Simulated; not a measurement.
Adsorption energy of H on the 1x1 (0001) surface of hcp Ru, one in a 1x1 cell, started at the site 'hollow Ru-Ru-Ru over Ru at depth 2.1 Å', worked from the runs' numbers; total energies count from the potentials' own zero.

The numbers are results of PBE (plane waves to 420 eV, PAW), not measurements.

Model: slab of 4 Ru layers, one atom each, 6.3 Å thick at the start under the adsorbate (thin: gaps and levels are the slab's own), 12x12x1 mesh, Fermi-Dirac 0.1 eV, dipole correction, 2 atoms held, the rest relaxed; start symmetry kept, larger cells not searched; no spin, no spin-orbit, no U, no dispersion correction. At the end it is bonded to 3 Ru. In PBE it is, or lies within 0.03 eV of, the lowest of the starts that converged.

| quantity | value |
|---|---|
| slab with the adsorbate | -23529.057 eV |
| clean slab, same cell and mesh | -23512.632 eV |
| reference, ½ H2(g) | -15.872 eV |
| area of the cell | 6.41 Å² |
| change of the step from the bottom to the top vacuum level | -0.056 eV |

What is the adsorption energy against this reference?

E(slab + adsorbate) − E(slab) − E(reference) = -0.55 eV, so in this state the adsorbate is more stable than in the reference, at a coverage of 15.59 a nm².
